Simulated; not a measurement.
Starting structure for the (101) surface of orthorhombic GeS in its 1x1 cell (cut with top plane Ge, bottom plane Ge), relaxed from an ideal cut (the real face may reconstruct), outermost plane spacing 0.34 Å in the ideal cut (one of several cuts of this face), with 2 S a cell over the bulk's ratio, from a spin-polarised start.

```xyz
30
Lattice="3.6813 0.0000 0.0000 0.0000 11.5165 0.0000 0.0000 0.0000 30.5000" Properties=species:S:1:pos:R:3 pbc="T T T"
Ge     0.9203    10.5098     8.2327
S      0.9203     2.3026     8.5746
S      0.9203     8.0773     8.6147
S      2.7610     5.0864     9.7897
S      2.7610    10.8610     9.8298
Ge     2.7610     2.6539    10.1717
Ge     0.9203     5.9539    11.1760
Ge     2.7610     8.8568    11.2603
Ge     0.9203     0.6404    12.2645
S      0.9203     3.9497    12.6064
S      0.9203     9.7244    12.6465
S      2.7610     6.7335    13.8216
S      2.7610     0.9916    13.8617
Ge     2.7610     4.3010    14.2036
Ge     0.9203     7.6010    15.2078
Ge     2.7610    10.5039    15.2922
Ge     0.9203     2.2875    16.2964
S      0.9203     5.5968    16.6383
S      0.9203    11.3715    16.6784
S      2.7610     8.3806    17.8535
S      2.7610     2.6387    17.8936
Ge     2.7610     5.9481    18.2355
Ge     0.9203     9.2481    19.2397
Ge     2.7610     0.6345    19.3240
Ge     0.9203     3.9346    20.3283
S      0.9203     7.2440    20.6702
S      0.9203     1.5021    20.7103
S      2.7610    10.0277    21.8853
S      2.7610     4.2858    21.9254
Ge     2.7610     7.5952    22.2673
```

All values below come from PBE with D3(BJ) dispersion (plane waves to 420 eV, PAW).

Slab: 30 atoms, Ge14S16, 14.0 Å thick at the start; k 7x3x1, smearing 0.025 eV, dipole-corrected; all atoms relaxed; symmetry of the start imposed; spin-polarised from one start with parallel moments (other orders not tried), no spin-orbit, no U.

### Question
Which atoms move most when this structure relaxes, how far, and what energy is gained?

### Answer
the energy falls by 1.81 eV; 4 Ge–S bonds formed. The starting moments die out, and the run ends with a moment of 0.0 μB a cell. Moves over a fifth of the largest (Å, atoms counted from 1):

```json
[
 {"atom": "S3", "Δx": "0.00", "Δy": "0.44", "Δz": "0.74"},
 {"atom": "S28", "Δx": "0.00", "Δy": "-0.44", "Δz": "-0.74"},
 {"atom": "S5", "Δx": "0.00", "Δy": "0.51", "Δz": "0.13"},
 {"atom": "S26", "Δx": "0.00", "Δy": "-0.51", "Δz": "-0.13"},
 {"atom": "Ge8", "Δx": "0.00", "Δy": "0.39", "Δz": "-0.31"},
 {"atom": "Ge23", "Δx": "0.00", "Δy": "-0.39", "Δz": "0.31"},
 {"atom": "Ge6", "Δx": "0.00", "Δy": "0.41", "Δz": "-0.10"},
 {"atom": "Ge25", "Δx": "0.00", "Δy": "-0.41", "Δz": "0.10"},
 {"atom": "Ge1", "Δx": "0.00", "Δy": "0.27", "Δz": "0.21"},
 {"atom": "Ge30", "Δx": "0.00", "Δy": "-0.27", "Δz": "-0.21"},
 {"atom": "S4", "Δx": "0.00", "Δy": "0.31", "Δz": "-0.01"},
 {"atom": "S27", "Δx": "0.00", "Δy": "-0.31", "Δz": "0.01"},
 {"atom": "S2", "Δx": "0.00", "Δy": "0.23", "Δz": "0.15"},
 {"atom": "S29", "Δx": "0.00", "Δy": "-0.23", "Δz": "-0.15"}
]
```

Path of the relaxation:

```csv
step,E − E_final (eV),largest force component (eV/Å)
1,1.807,1.300
2,1.074,0.492
4,0.382,0.647
5,0.184,0.791
7,0.073,0.343
8,0.054,0.237
11,0.001,0.030
12,0.000,0.017
```
